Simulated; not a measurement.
# Effect of ↑↓ start, q = (1/2, 1/2, 1/2), 16 atoms on MnSnF6

Base system: MnSnF6 (space group R-3, No. 148; a = 5.4374 Å, c = 14.2405 Å (hexagonal axes); ferromagnetic).

One thing is altered: the moments start antiparallel in the pattern ↑↓ in a 16-atom cell (cell doubled with q = (1/2, 1/2, 1/2) in the reciprocal basis of the base), and the cell is relaxed again.

All numbers come from an electronic-structure code, PBEsol+U (U_eff on d states: Mn 3.90 eV), PAW, cutoff 420 eV, no SOC. Γ-centred 7×7×7 mesh, Fermi–Dirac width 0.05 eV, for the changed cell.

The volume per atom remains 15.19 Å³ and the space group (of the atoms, moments ignored) is still R-3 (No. 148). The shortest interatomic distance is still 1.982 Å and the energy stays essentially unchanged. The band gap grows by 0.347 eV to 3.05 eV and the gap character (in this cell's own zone, which can be folded) stays direct at Γ. The magnetic state goes from ferromagnetic to antiferromagnetic (moments cancel) and the largest site moment is still 4.24 μB.

Final structure:

```yaml
crystal:
  lattice:
    - [2.71872, 1.56965, 9.49366]
    - [-2.71872, 1.56965, 9.49366]
    - [0.00000, -3.13931, 9.49366]
  atoms:
    - { symbol: Mn, position: [0.00000, 0.00000, 0.00000] }
    - { symbol: Mn, position: [0.50000, 0.50000, 0.50000] }
    - { symbol: Sn, position: [0.25000, 0.25000, 0.25000] }
    - { symbol: Sn, position: [0.75000, 0.75000, 0.75000] }
    - { symbol: F, position: [0.61139, 0.02426, 0.23499] }
    - { symbol: F, position: [0.11139, 0.52426, 0.73499] }
    - { symbol: F, position: [0.38861, 0.97574, 0.76501] }
    - { symbol: F, position: [0.88861, 0.47574, 0.26501] }
    - { symbol: F, position: [0.23499, 0.61139, 0.02426] }
    - { symbol: F, position: [0.73499, 0.11139, 0.52426] }
    - { symbol: F, position: [0.76501, 0.38861, 0.97574] }
    - { symbol: F, position: [0.26501, 0.88861, 0.47574] }
    - { symbol: F, position: [0.02426, 0.23499, 0.61139] }
    - { symbol: F, position: [0.52426, 0.73499, 0.11139] }
    - { symbol: F, position: [0.97574, 0.76501, 0.38861] }
    - { symbol: F, position: [0.47574, 0.26501, 0.88861] }
```

The magnetic state is the one reached from the starting moments; the real material's order can differ, and small cells can't hold many antiferromagnetic ones. Whether these cells are dynamically stable was not tested. The U values are a database's picks, fitted on other projectors than the ortho-atomic ones used here.
